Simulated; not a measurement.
The reference is CdF$_{2}$ in the fluorite structure (space group Fm-3m, No. 225; a = 5.3840 Å). Axes: x, y, z lie along the cube axes.

Computed with DFT with PBEsol, PAW potentials and a 420 eV plane-wave cutoff, no spin-orbit coupling.

The change: every lattice vector is stretched by 0.68 %; the atoms relax in the strained cell.

**Question.** Predict the stress tensor and what it implies for the stiffness.

**Answer.** Stress of the strained cell less that of the base (GPa, compression positive):
```
  -2.09    0.00    0.00
   0.00   -2.09    0.00
   0.00    0.00   -2.09
```

Then B = −ΔP/(ΔV/V₀) with ΔV/V₀ = 0.0205 gives secant stiffness values (nonlinear terms included at this strain): B ≈ 102 GPa.

No phonon test of stability was made.
